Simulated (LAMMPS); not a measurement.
MD of ZnS (zinc blende) at zero pressure, 4096 atoms, as a liquid; each row is its own run.

Model: classical MD, pair style sw, file CdTeZnSeHgS0.sw, run in LAMMPS.

```csv
T (K),volume (Å³/atom)
1400,21.427
1600,21.624
1800,21.958
2000,22.350
2200,22.810
2500,23.647
2600,24.016
3200,26.818
```

Q: Fit a straight line, y = a + b x, to these rows (x is the first column, y the second) and predict the run at x = 2800.

A: Least squares gives a = 16.809 and b = 0.002901. At x = 2800 the fit predicts 24.930 Å³/atom. The run itself gave 24.74 ± 0.02 Å³/atom, so the fit is 0.76 % high.

Caution (rows 1400; 1600): enthalpy drifts during the constant-pressure average: a transition or slow ageing; fluctuation values are void.

Caution: at ambient pressure real ZnS sublimes or decomposes before or as it melts, so this liquid is the model's.

Caution (rows 1400; 1600; 1800; 2000): this liquid lies under the melting point of about 2210 K that CdTeZnSeHgS0.sw gives, so it is undercooled.
